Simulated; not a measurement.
Mg₂OsH₆ (space group Fm-3m, No. 225; a cell from a computed database, its experimental status unchecked)

```xyz
9
Lattice="0.0000 3.3399 3.3399 3.3399 0.0000 3.3399 3.3399 3.3399 0.0000" Properties=species:S:1:pos:R:3 pbc="T T T"
Mg     5.0098     5.0098     5.0098
Mg     1.6699     1.6699     1.6699
H      3.3399     3.3399     4.9829
H      3.3399     3.3399     1.6968
H      4.9829     3.3399     3.3399
H      1.6968     3.3399     3.3399
H      3.3399     4.9829     3.3399
H      3.3399     1.6968     3.3399
Os     0.0000     0.0000     0.0000
```

All numbers come from plane-wave PAW DFT at the PBE level (unnamed code 420 eV), without spin-orbit coupling, earlier PAW set. Settings: 9×9×9 k-points, 0.05 eV Fermi–Dirac smearing.

| Property | Result |
|---|---|
| Volume per atom | 8.28 Å³ |
| Density | 5.46 g/cm³ |
| Band gap | 3.32 eV, indirect, W → Γ–X (88 % along) |
| Lowest conduction-band minima above the VBM | a point along ⟨100⟩, about 0.8 Å⁻¹ from Γ 3.32 eV; L along ⟨111⟩ 3.66 eV |
| Total energy | -1703.521 eV/atom (σ→0; compares only within this code and set-up) |

Spin-orbit coupling, missing from the scalar runs, can matter with Os. Whether these cells are dynamically stable was not tested.
